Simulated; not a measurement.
Au2Pb (Fd-3m, No. 227, 6 atoms in the cell; start mp-19871) was calculated with r²SCAN (plane waves, PAW).

Numerical settings: plane-wave cutoff 560 eV, 8×8×8 k mesh, Fermi–Dirac smearing 0.01 eV, scalar-relativistic PAW data made under PBE.

Cell (relaxed at this level):

Au2Pb is modelled in the cubic space group Fd-3m, origin choice 1 (No. 227), the cubic Laves (MgCu2 type) structure, Pearson symbol cF24. Cell: a = b = c = 8.045 Å, α = β = γ = 90.00°. Pb on 8b is coordinated by 12 Au at 3.335 Å and 4 Pb at 3.484 Å. Au on 16c sees 6 Au at 2.844 Å and 6 Pb at 3.335 Å. (Neighbours: up to the widest gap in distance over summed covalent radii, below 1.35, at either atom.)
(The calculation used a cell of 6 atoms; values per cell refer to that cell.)

Question: Give the computed separation at Γ between the highest filled and the lowest empty band, and the bulk modulus B0.

Answer: 
- separation at Γ: 1.41 eV
- bulk modulus B0: 96.9 GPa

Note: the relaxation could not lower the start's symmetry, so the cell can be a saddle point above a distorted one; the bulk modulus is −V dP/dV from two relaxed cells at ±2 % in volume.

Spin–orbit coupling is not included. The separation at Γ is not a band gap: cubic Au2Pb is known as a Dirac semimetal. The 8×8×8 mesh shows a gap of 0.10 eV, but band crossings can lie between its points.

Cost on a shared machine: about 110 core-seconds (a rough figure).

A start named mp-… is a Materials Project structure, which need not be a measured phase.
